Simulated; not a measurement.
Start of a relaxation of (In,Cd)(P,S) alloy cell Cd3InPS3 (zinc blende start), prepared with a machine-learned potential:

```yaml
crystal:
  lattice:
    - [0.00671, 5.98984, 5.98257]
    - [5.98790, 0.00887, 5.98041]
    - [5.99738, 5.99717, -0.00061]
  atoms:
    - { symbol: In, position: [0.01033, 0.98409, 0.00716] }
    - { symbol: Cd, position: [0.00551, 0.98548, 0.50059] }
    - { symbol: Cd, position: [0.00243, 0.51261, 0.98962] }
    - { symbol: Cd, position: [0.00729, 0.51636, 0.49087] }
    - { symbol: Cd, position: [0.49788, 0.99554, 0.00108] }
    - { symbol: In, position: [0.50215, 0.99633, 0.50325] }
    - { symbol: Cd, position: [0.48935, 0.51255, 0.00274] }
    - { symbol: Cd, position: [0.48710, 0.50807, 0.49763] }
    - { symbol: S, position: [0.12265, 0.12262, 0.12158] }
    - { symbol: S, position: [0.13084, 0.11758, 0.63184] }
    - { symbol: P, position: [0.12419, 0.62267, 0.12533] }
    - { symbol: P, position: [0.12563, 0.62409, 0.62673] }
    - { symbol: S, position: [0.62863, 0.12007, 0.12911] }
    - { symbol: S, position: [0.62156, 0.12146, 0.62461] }
    - { symbol: S, position: [0.62506, 0.62596, 0.12470] }
    - { symbol: S, position: [0.61940, 0.63453, 0.62317] }
```

The numbers are results of PBE (plane waves to 420 eV, PAW), not measurements. Scalar-relativistic, without spin–orbit coupling. Its k-point mesh 4×4×4, Fermi–Dirac width 0.01 eV.

Held fixed: nothing of the cell; free forces relaxed under 0.03 eV/Å.

Problem. What does it relax into, and how much energy is released?

Solution. The energy falls by 0.099 eV, and the end has space group P1.

```yaml
crystal:
  lattice:
    - [0.00981, 6.00143, 5.93869]
    - [5.96633, 0.02494, 5.92359]
    - [5.99097, 6.01099, 0.00028]
  atoms:
    - { symbol: In, position: [0.01648, 0.97368, 0.01034] }
    - { symbol: Cd, position: [0.00943, 0.97898, 0.50027] }
    - { symbol: Cd, position: [0.00060, 0.51387, 0.98768] }
    - { symbol: Cd, position: [0.00799, 0.51938, 0.49170] }
    - { symbol: Cd, position: [0.49714, 0.99358, 0.00028] }
    - { symbol: In, position: [0.50278, 0.99631, 0.50515] }
    - { symbol: Cd, position: [0.48496, 0.51930, 0.00292] }
    - { symbol: Cd, position: [0.48045, 0.51650, 0.49533] }
    - { symbol: S, position: [0.12067, 0.12734, 0.12045] }
    - { symbol: S, position: [0.12943, 0.12253, 0.62958] }
    - { symbol: P, position: [0.12219, 0.61174, 0.13082] }
    - { symbol: P, position: [0.12301, 0.62058, 0.63100] }
    - { symbol: S, position: [0.63003, 0.12269, 0.12820] }
    - { symbol: S, position: [0.62404, 0.12771, 0.61991] }
    - { symbol: S, position: [0.62716, 0.62469, 0.12436] }
    - { symbol: S, position: [0.62365, 0.63113, 0.62201] }
```
